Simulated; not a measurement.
A structure of Rh3Ta (1 1 0) on silicon (1 1 0) (film strained to the substrate, started from cuts of the bulks and a machine-learned relaxation) off equilibrium:

```
CELL_PARAMETERS angstrom
      3.86787     0.00000     0.01430
      3.86787     5.47000     0.09996
     -1.83088    -0.01681    25.45292
ATOMIC_POSITIONS crystal
  Si 0.27901 0.51521 0.11172
  Si 0.52376 0.76812 0.11351
  Si 0.11453 0.10049 0.05349
  Si 0.57974 0.11026 0.00048
  Si 0.36339 0.50065 0.26414
  Si 0.61495 0.74955 0.26484
  Si 0.32340 0.00683 0.18939
  Si 0.57109 0.25824 0.18837
  Si 0.43403 0.49692 0.41439
  Si 0.68331 0.74876 0.41674
  Si 0.40159 0.99720 0.34032
  Si 0.65269 0.24579 0.33958
  Si 0.36910 0.61272 0.54178
  Si 0.87784 0.62793 0.59462
  Si 0.46948 0.99910 0.49488
  Si 0.71297 0.25309 0.49087
  Ta 0.09792 0.92635 0.63595
  Rh 0.61680 0.40294 0.62578
  Ta 0.66388 0.40846 0.74180
  Rh 0.38138 0.16600 0.68692
  Rh 0.88501 0.66250 0.68684
  Rh 0.16448 0.90841 0.74282
  Ta 0.21848 0.90392 0.85293
  Rh 0.93797 0.65978 0.79807
  Rh 0.43785 0.15922 0.79665
  Rh 0.71701 0.40467 0.85160
  Ta 0.76079 0.40877 0.95720
  Rh 0.49604 0.15108 0.90787
  Rh 0.99053 0.65683 0.90789
  Rh 0.29122 0.88428 0.97046
```

These are PBE (plane waves to 420 eV, PAW) values and carry that method's errors. Spin–orbit coupling is left out; the runs are not spin-polarised. Its k-point mesh 10×6×1, Fermi–Dirac width 0.05 eV.

### Question
What forces act on the atoms (eV/Å, in the order given), and what is the pressure?

### Answer
```csv
atom,Fx,Fy,Fz
Si1,0.179,-0.243,-0.219
Si2,-0.036,-0.121,-0.054
Si3,-0.045,0.709,0.703
Si4,-0.106,-0.678,-0.016
Si5,0.004,0.108,0.026
Si6,-0.003,0.030,0.022
Si7,0.031,0.080,0.234
Si8,-0.006,0.025,-0.192
Si9,0.010,0.068,-0.198
Si10,-0.004,0.027,0.239
Si11,0.002,0.118,-0.019
Si12,-0.008,0.060,-0.054
Si13,0.003,0.606,-0.925
Si14,-0.029,-0.534,0.088
Si15,0.031,-0.526,0.115
Si16,-0.007,0.034,0.095
Ta17,0.017,0.683,0.352
Rh18,-0.006,-0.569,1.071
Ta19,-0.015,-0.030,0.199
Rh20,0.019,-0.323,-0.245
Rh21,-0.012,0.383,0.364
Rh22,-0.003,0.097,-0.456
Ta23,-0.006,-0.064,-0.202
Rh24,0.008,-0.079,-0.206
Rh25,0.000,-0.038,0.192
Rh26,0.000,0.009,0.392
Ta27,0.035,0.632,0.034
Rh28,-0.026,0.358,-0.299
Rh29,-0.042,-0.348,0.222
Rh30,0.014,-0.474,-1.264
```

Pressure: -0.09 GPa.
